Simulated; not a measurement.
## What biaxial strain +1.25 %, plane normal [111], relaxed out of plane does to AgCl

Take AgCl in the rock salt structure (space group Fm-3m, No. 225; a = 5.6115 Å) as the base. Axes: x, y, z lie along the cube axes.

It is then changed as follows: biaxial strain +1.25 %, plane normal [111], relaxed out of plane (Cartesian); in-plane vectors clamped, the third vector and the atoms free.

Method: DFT with PBE, PAW potentials and a 420 eV plane-wave cutoff, scalar-relativistic without spin-orbit coupling. Γ-centred 10×10×10 mesh, Fermi–Dirac width 0.05 eV.

| quantity | base | changed | shift |
|---|---|---|---|
| volume per atom | 22.09 Å³ | 22.21 Å³ | +0.127 Å³ |
| shortest interatomic distance | 5.302 bohr | 5.313 bohr | +0.011 bohr |
| energy relative to the base (free energy F) | 0 meV/atom | +0.7 meV/atom | +0.7 meV/atom |
| band gap | 0.92 eV | 0.90 eV | -0.02 eV |
| gap character | – | indirect, T → Γ | – |
| smallest direct gap | 2.88 eV | 2.84 eV | -0.04 eV |
| electron mass | 0.27 mₑ (at Γ) | 0.27 mₑ (at Γ) | – |
| out-of-plane strain | – | -1.89 % | – |
| ratio −ε⊥/ε∥ | – | 1.51 | – |
| mean in-plane stress (compression positive) | – | -0.4 GPa | – |

Final structure (turned so that z lies along the plane normal):

```xyz
2
Lattice="4.0175 0.0000 0.0000 2.0088 3.4793 0.0000 2.0088 -1.1598 3.1785" Properties=species:S:1:pos:R:3 pbc="T T T"
Ag     0.0000     0.0000     0.0000
Cl     2.0088     1.1598     1.5892
```

Cost of the whole job for the changed cell (relaxation, final SCF and bands): around 30 core-seconds (rough).

Effective masses come from finite differences of ±0.01 Å⁻¹. Whether these cells are dynamically stable was not tested. Labels are those of the standard path for the cell's own space group.
